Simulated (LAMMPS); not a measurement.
System: 360 Pd atoms arriving one at a time, 3 ps apart with 0.2 eV each, on 1079 Å² of the (001) face of Au (fcc) held at 530 K.

Computed with classical MD, pair style eam, the elements' _u3.eam files (universal-3 set of Foiles, Baskes and Daw) (LAMMPS).

The crystalline share of the atoms inside the film is 1.0 and the mean coordination inside the film is 12.3, counting all neighbours within 3.5 Å (above the 12 of fcc because this cutoff also catches some second neighbours). The mean height of the film is 5.4 Å, the rms roughness comes out as 0.79 Å and the share of arrivals that stuck comes out as 360 of 360. The share of arrivals found below the old surface comes out as 22 of 360. The substrate atoms found in the film comes out as 22, the film grown comes out as crystalline and the cost is around 8 core-minutes (rough).

Potential: the _u3.eam files of the LAMMPS distribution; the Cu file's header cites Foiles et al, Phys Rev B, 33, 7983 (1986).

Caution: growth rates of MD are many orders above those of real deposition.
